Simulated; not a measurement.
## Amorphous silicon (Si100)

The cell was made by melting and quenching with the CHGNet potential and then relaxed with DFT. The hot cell started wider than the set density and was brought back towards it in steps. It is the lowest in DFT energy of 4 quenches. It is a model cell: composition and starting density were chosen by hand, and all elements were melted together. No dispersion term was used. It was annealed in between by ab initio MD, 81 steps of 2.0 fs from 1045 K.

All values below come from PBE, scalar-relativistic without spin-orbit coupling (plane waves to 420 eV, PAW). Geometry, pressure, stress and energy are those of the PBE run. Its sampling: a 2×2×2 Γ-centred mesh; Fermi-Dirac width 0.05 eV; no spin polarisation. The levels at the Fermi energy are partly filled. A closed spacing in one fast-quenched cell at PBE doesn't show the material to be a metal.

```json
{
  "number_of_atoms_in_the_cell": "100",
  "Density (volume relaxed, without dispersion)": "2.34 g/cm³",
  "volume_per_atom": "19.92 Å³",
  "Pressure on a 2×2×2 Γ-centred mesh": "0.01 GPa",
  "Largest force and stress component on that mesh (the relaxation ran on one k-point at (1/4, 1/4, 1/4))": "0.15 eV/Å and 1.4 GPa",
  "Energy relative to silicon (lowest mix at this level among the phases computed, not always the ambient ones)": "304 meV/atom",
  "Gap on a 2×2×2 Γ-centred mesh (PBE)": "within the smearing (under twice its width)"
}
```

Bonds are counted up to Si-Si 2.72 Å.

| Property | Value |
|---|---|
| Mean coordination of Si | 4.12 (1 with 3, 86 with 4, 13 with 5) |
| Mean Si-Si bond | 2.404 Å (spread 0.069 Å, 206 counted) |
| Bond angle at Si | mean 108.0°, spread 17.6° |

Its density started from a set value of 2.33 g/cm³. The quench (nominally 120 K/ps over its main leg) was far faster than any real one, so the model tends to hold more defects than a real film. Values belong to this one cell and scatter from quench to quench. The volume was free in the relaxation, at fixed shape. Stress components on the final sampling reach 1.4 GPa. On a 2×2×2 Γ-centred mesh force components of up to 0.15 eV/Å stay, since the relaxation ran on one k-point at (1/4, 1/4, 1/4).
